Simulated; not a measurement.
Sn on the Ga site + N vacancy (Sn_Ga+V_N) in wurtzite GaN (the name describes the start): one set of geometries, relaxed with PBE, evaluated (PAW, plane waves to 420 eV, 500 eV under r2SCAN) with PBE, r2SCAN.

Cell and caveats: 96-site cell; 2×2×2 shifted k-points; start: the Ga site; N 1.97 Å away; no spin–orbit coupling; not converged in cell size; relaxed from one start, so a lower configuration may exist; flagged in the runs: a host whose relaxation on this sampling wasn't shown to rest.

| quantity | PBE | r2SCAN |
|---|---|---|
| host gap (eV) | 1.71 | [?] |
| ε(+2/+1) above the VBM (eV) | not bound | [?] |
| ε(+1/0) above the VBM (eV) | not bound | not settled |
| carrier at charge +1 | electron in a host band | [?] |

### Question
Given the lower rungs, what does r2SCAN give?

### Answer

- host gap (eV), r2SCAN: 2.12
- ε(+2/+1) above the VBM (eV), r2SCAN: 1.90
- carrier at charge +1, r2SCAN: bound

"Not bound" means that the carrier spreads over host band states in this cell; a shallow level, bound over tens of ångströms, can't be resolved here.

PBE loses the bound state where r2SCAN keeps it: ε(+2/+1) above the VBM (eV).

The program is a quantum-chemistry and plane-wave code.
